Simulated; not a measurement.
**BaF2: point defects**

Take an 18-atom supercell of BaF$_{2}$ in the fluorite structure (space group Fm-3m, No. 225; a = 6.195 Å) at its relaxed geometry as the base.

One neutral defect a cell, atoms relaxed at fixed cell.

Level of theory: r2SCAN/PAW, no spin-orbit coupling.

```json
[
 {"change": "perfect supercell", "gap of the supercell": "7.41 eV", "total moment of the cell": "–", "largest displacement of a host atom from its site in the perfect cell": "–", "pressure": "0.0 GPa"},
 {"change": "Eu on a Ba site, symmetric start (arrangement A)", "gap of the supercell": "0.55 eV", "total moment of the cell": "7.0 μB", "largest displacement of a host atom from its site in the perfect cell": "0.09 Å", "pressure": "-1.9 GPa"},
 {"change": "Eu on a Ba site (arrangement B)", "gap of the supercell": "0.54 eV", "total moment of the cell": "7.0 μB", "largest displacement of a host atom from its site in the perfect cell": "0.10 Å", "pressure": "-1.9 GPa"},
 {"change": "Be on a Ba site", "gap of the supercell": "6.75 eV", "total moment of the cell": "0.0 μB", "largest displacement of a host atom from its site in the perfect cell": "1.05 Å", "pressure": "0.1 GPa"}
]
```

Other magnetic orders, which the real material may have, were not ruled out. The state of the 4f shell was not checked for lower solutions. The cell is small, so the values are those of an ordered compound at a high defect concentration; dilute-limit values will differ. Defects with a symmetric start kept the site's symmetry and may sit on a saddle; the others started slightly shaken. Starting moments died away, wholly or in part, for Be on a Ba site; another magnetic solution may exist.
